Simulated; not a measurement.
Base system: HfO2 in the fluorite structure (space group Fm-3m, No. 225; a = 5.098 Å). Axes: x, y, z lie along the cube axes.

Calculations: DFT with PBE, PAW potentials and a 420 eV plane-wave cutoff, without spin-orbit coupling.

For the base:

The electron mass is 1.2 mₑ along k, 0.74 mₑ across (at X).

Now apply this change: uniaxial strain ε_zz = +1.50 %, all other strain components held at zero; the atoms relax in the strained cell.

Problem. Estimate the effect on the electron mass, energy relative to the base and stress.

Solution. The electron mass becomes 1.2 mₑ along k, 0.76 mₑ across (at X) (base: 1.2 mₑ along k, 0.74 mₑ across (at X)); the energy rises by 4.2 meV/atom; the stress (xx, yy, zz, yz, xz, xy; compression positive) is (-1.33, -1.33, -7.93, 0.00, 0.00, 0.00) GPa.

With Hf present, leaving out spin-orbit coupling can change the band edges. The levels and masses belong to the bands next to the band gap. Masses are band curvatures over ±0.01 Å⁻¹ around the edge. Along k means along the line from Γ to the band edge. Whether these cells are dynamically stable was not tested. This is not the structure that HfO2 has at room temperature and ambient pressure.
